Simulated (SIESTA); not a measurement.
Troubleshooting SIESTA: a failed run on Cu4Sn7S16 (R3m, 27 atoms in the cell). The aim is a self-consistent single point with DFT, GGA PBEsol, numerical atomic orbitals DZP, PseudoDojo PBEsol standard norm-conserving potentials (rewritten from UPF to PSML).

Cell that was meant: a = 12.9534 Å, b = 12.9534 Å, c = 12.9534 Å, α = 33.31°, β = 33.31°, γ = 33.31°.

Part of the input:

```
     3.712115000    2.143191000   12.223613000
    -3.712115000    2.143191000   12.223613000
     0.000000000   -4.286381000   12.223613000
AtomicCoordinatesFormat      Ang
%block AtomicCoordinatesAndAtomicSpecies
    -0.000000000    0.000000000    0.008067585  1
    -0.000000000    0.000000706   25.882901570  1
```

Output (repeated stretches shortened):

```
reinit: Reading from file input.fdf

reinit: System Name: Cu4Sn7S16
reinit: System Label: siesta

ERROR

FDF module: fdf_bline: block_fdf structure not initialized

     File: fdf.F90
     Line:  2491
Note: The following floating-point exceptions are signalling: IEEE_INVALID_FLAG IEEE_OVERFLOW_FLAG
STOP Stopping Program
```

Problem. Read the log: what does the program object to, and what is the fix?

Solution. The fault is a section without its end line. The block LatticeVectors is opened but never closed, and FDF blocks don't nest. To fix it, add the %endblock line after the three lattice vectors. The program stopped before any SCF iteration.

An input that runs soundly differs in these lines (not the only fix; some lines may just follow from the change or write a value another way):
```diff
+%endblock LatticeVectors
```

With that input, the run converged in 23 iterations: free energy E − TS -40393.6299 eV; Fermi level (on the code's own zero) -3.71 eV; pressure -2.08 GPa; largest force (vector length) 0.337 eV/Å (DFT, GGA PBEsol, numerical atomic orbitals DZP, PseudoDojo PBEsol standard norm-conserving potentials (rewritten from UPF to PSML)).

On the sound input: the starting cell comes from a database of computed structures (which also holds hypothetical and non-ambient phases and stackings), without a prior relaxation at this level. Spin polarisation is off. Values carry the incompleteness of an atom-centred basis. The run gives no clean gap (levels at the Fermi energy touch, overlap or are partly filled at this smearing), which alone does not show that the compound is a metal.
